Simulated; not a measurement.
Consider GaP in the zinc blende structure (space group F-43m, No. 216; a = 5.506 Å). Axes: x, y, z lie along the cube axes.

The values are results of PBE, no spin-orbit coupling, not measurements.

Base values:

| Quantity | Result |
|---|---|
| Gap character | direct at Γ |
| Band gap | 1.58 eV |
| Shortest interatomic distance | 2.384 Å |
| Smallest direct gap | 1.58 eV |

The change: uniaxial strain ε_zz = −2.50 %, all other strain components held at zero, atoms relaxed at fixed cell.

Task: What does the calculation give for the gap character, band gap, shortest interatomic distance and smallest direct gap after the change?

Result: The gap character goes from direct at Γ to indirect, Γ → Γ–M (87 % along); the band gap drops by 0.21 eV (1.58 eV → 1.37 eV); the shortest interatomic distance falls by 0.020 Å (2.384 Å → 2.364 Å); the smallest direct gap increases by 0.11 eV to 1.69 eV.

Stability against distortions was not tested. The real GaP has an indirect gap at ambient pressure; PBE orders its close-lying valleys differently. k-point labels follow each cell's own Brillouin zone.
